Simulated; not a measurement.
# Mo_B in zinc-blende BN

Level of theory: PBE, PAW (plane waves to 420 eV). Cell: 64 sites, 2×2×2 repeats of a cell of 8 atoms; final energies on a 2×2×2 shifted mesh. Site at the start: the B site. Energies of charged states are corrected for periodic images (point charge plus alignment at distant sites). Dielectric constants: PBE linear response of the host. Host gap at this level: 4.46 eV. A cell of this size leaves errors of a few tenths of an eV. PBE underestimates the host's gap, which shifts levels and can delocalise carriers. Spin–orbit coupling is left out. Each state is the lowest found from its start.

Formation energies E_f are given with the Fermi level at the valence-band maximum. Chemical conditions: N-rich (Δμ(B) = -2.35 eV, Δμ(Mo) = -0.80 eV, bounded by MoN (P6_3mc); only phases computed here count, gases as isolated molecules at 0 K). Reference phases: B: alpha boron, Mo: bcc Mo.

Charges with a result: +2, +1, 0, −1. Others weren't obtained, and one of them could lie lower, also by skipping a charge.

| charge | moment (μB) | largest move off a lattice site (Å) | image correction with alignment (eV) | E_f, N-rich (eV) | above the lowest spin state (eV) |
|---|---|---|---|---|---|
| +2† | 1.0 | 0.27 | 2.90 | – | 0.00 |
| +1† | 2.0 | 0.30 | 1.10 | – | 0.00 |
| +1† | not spin-polarised | 0.29 | 1.09 | – | 0.76 |
| 0 | 1.0 | 0.36 | 0.00 | 10.09 | 0.00 |
| 0 | 1.0 | 0.36 | 0.00 | 10.09 | 0.00 |
| −1† | 0.0 | 0.43 | -0.38 | – | 0.00 |
| −1† | not spin-polarised | 0.43 | -0.38 | – | 0.00 |

† Not settled in this cell, so no level is given: charge +2: a large or scattered potential alignment, an image correction of 2.9 eV; charge +1: a large or scattered potential alignment; charge −1: a large or scattered potential alignment, level within 0.1 eV of a band edge or past it.

Starting moments that weren't kept: charge 0 began with 3 μB and ended with 1.0; charge −1 began with 4 μB and ended with 0.0.

Flagged in the runs: a doubtful potential alignment.
